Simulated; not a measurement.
Consider this model of amorphous indium oxide (In20O30).

```xyz
50
Lattice="8.8836 0.0000 0.0000 0.0000 8.8836 0.0000 0.0000 0.0000 8.8836" Properties=species:S:1:pos:R:3 pbc="T T T"
In     0.8429     7.4454     1.7139
In     8.0722     3.3584     2.2694
In     0.9034     4.5466     4.9458
In     2.9666     7.3649     4.2007
In     4.2620     4.2153     3.7379
In     3.7114     5.5475     6.9590
In     3.9711     8.6470     8.8706
In     7.1897     5.8681     8.6989
In     7.0761     0.3344     0.7293
In     0.9482     7.4292     7.3746
In     8.7173     0.8012     4.6160
In     6.2971     8.0339     6.3488
In     2.2113     1.5835     2.5354
In     3.1718     1.8101     5.9806
In     6.6879     6.3316     3.2313
In     0.3114     1.9705     7.9647
In     6.7711     3.1057     6.4083
In     2.0881     4.6603     1.0120
In     5.0645     3.0742     0.2677
In     5.6003     1.0016     3.5086
O      1.8313     6.2753     5.7519
O      5.1553     1.0346     1.4140
O      4.6054     6.1656     3.2193
O      7.5773     1.3764     2.7176
O      5.8792     7.7861     8.4342
O      4.3854     1.4536     7.6101
O      1.3903     0.7690     6.4691
O      5.6156     2.8510     4.6101
O      5.7698     4.6389     7.4628
O      3.5566     3.2169     2.0735
O      7.9078     6.7499     6.8387
O      6.7008     8.1943     4.2658
O      7.1128     2.2977     8.6304
O      1.8570     5.7662     2.8243
O      7.9494     4.7874     3.8761
O      3.2704     4.0250     8.3433
O      0.9010     2.5803     3.8854
O      6.4549     4.5194     1.4295
O      0.1733     0.0071     8.8680
O      8.8236     3.5971     6.6185
O      0.4726     5.8510     0.2223
O      3.5891     0.7130     4.1806
O      2.8223     6.9843     8.3195
O      0.8937     2.8280     1.0345
O      7.5564     7.2855     1.6248
O      4.4264     7.1858     5.8467
O      3.0281     3.8672     5.4236
O      2.5851     8.7207     1.5356
O      7.3735     1.0548     6.1839
O      1.0808     8.3813     3.6489
```

The numbers are results of PBE, scalar-relativistic without spin-orbit coupling (plane waves to 420 eV, PAW), not measurements.

Preparation: random packing, a CHGNet melt and quench, and a DFT relaxation. O atoms were pushed apart under 1.9 Å during the dynamics, to hinder bonds among them. The hot cell started wider than the set density and was brought back towards it in steps. It is the lowest in DFT energy of 2 quenches. It is a model cell: composition and starting density were chosen by hand, and all elements were melted together. No dispersion term was used. Its density started from a set value of 6.03 and ended at 6.58 g/cm³. The simulated quench (nominally 180 K/ps over its main leg) is rapid and tends to freeze in more defects than a deposited or slowly cooled glass has. A cell of this size samples the disorder only roughly. The volume was free in the relaxation, at fixed shape. Stress components on the final sampling reach 2.6 GPa. On a 2×2×2 Γ-centred mesh force components of up to 0.12 eV/Å stay, since the relaxation ran on the zone centre alone.

Bonds are counted up to In-In 3.12 Å, In-O 2.74 Å, O-O 1.58 Å. Two cations that share two anions don't count as bonded, nor two that share one unless they lie closer than In-In 3.04 Å.

Give the coordination numbers, mean bond lengths and angles.


```
Quantity                                                                   Result
---------------------------------  ----------------------------------------------
Mean coordination of In by anions  5.50 (2 with 4, 7 with 5, 10 with 6, 1 with 7)
Mean coordination of O                                3.67 (10 with 3, 20 with 4)
Mean In-O bond                              2.217 Å (spread 0.130 Å, 110 counted)
Bond angle at In                                        mean 104.4°, spread 28.4°
Bond angle at O                                         mean 110.0°, spread 15.5°
```

List the pairs of like atoms that count as bonded by the rules above.

There are none by these rules.

What Bader charges do the atoms carry, from a run on the zone centre alone?

Means (range): In +1.81 e (+1.73 to +1.87), O -1.21 e (-1.24 to -1.15).
```json
[
 {"atom": "In1", "charge (e)": "+1.83"},
 {"atom": "In2", "charge (e)": "+1.78"},
 {"atom": "In3", "charge (e)": "+1.87"},
 {"atom": "In4", "charge (e)": "+1.86"},
 {"atom": "In5", "charge (e)": "+1.73"},
 {"atom": "In6", "charge (e)": "+1.83"},
 {"atom": "In7", "charge (e)": "+1.81"},
 {"atom": "In8", "charge (e)": "+1.83"},
 {"atom": "In9", "charge (e)": "+1.82"},
 {"atom": "In10", "charge (e)": "+1.83"},
 {"atom": "In11", "charge (e)": "+1.81"},
 {"atom": "In12", "charge (e)": "+1.82"},
 {"atom": "In13", "charge (e)": "+1.81"},
 {"atom": "In14", "charge (e)": "+1.76"},
 {"atom": "In15", "charge (e)": "+1.79"},
 {"atom": "In16", "charge (e)": "+1.81"},
 {"atom": "In17", "charge (e)": "+1.80"},
 {"atom": "In18", "charge (e)": "+1.79"},
 {"atom": "In19", "charge (e)": "+1.86"},
 {"atom": "In20", "charge (e)": "+1.79"},
 {"atom": "O21", "charge (e)": "-1.21"},
 {"atom": "O22", "charge (e)": "-1.22"},
 {"atom": "O23", "charge (e)": "-1.15"},
 {"atom": "O24", "charge (e)": "-1.22"},
 {"atom": "O25", "charge (e)": "-1.23"},
 {"atom": "O26", "charge (e)": "-1.21"},
 {"atom": "O27", "charge (e)": "-1.22"},
 {"atom": "O28", "charge (e)": "-1.22"},
 {"atom": "O29", "charge (e)": "-1.21"},
 {"atom": "O30", "charge (e)": "-1.22"},
 {"atom": "O31", "charge (e)": "-1.18"},
 {"atom": "O32", "charge (e)": "-1.20"},
 {"atom": "O33", "charge (e)": "-1.24"},
 {"atom": "O34", "charge (e)": "-1.22"},
 {"atom": "O35", "charge (e)": "-1.19"},
 {"atom": "O36", "charge (e)": "-1.17"},
 {"atom": "O37", "charge (e)": "-1.22"},
 {"atom": "O38", "charge (e)": "-1.20"},
 {"atom": "O39", "charge (e)": "-1.22"},
 {"atom": "O40", "charge (e)": "-1.20"},
 {"atom": "O41", "charge (e)": "-1.21"},
 {"atom": "O42", "charge (e)": "-1.21"},
 {"atom": "O43", "charge (e)": "-1.21"},
 {"atom": "O44", "charge (e)": "-1.21"},
 {"atom": "O45", "charge (e)": "-1.22"},
 {"atom": "O46", "charge (e)": "-1.20"},
 {"atom": "O47", "charge (e)": "-1.20"},
 {"atom": "O48", "charge (e)": "-1.18"},
 {"atom": "O49", "charge (e)": "-1.19"},
 {"atom": "O50", "charge (e)": "-1.21"}
]
```
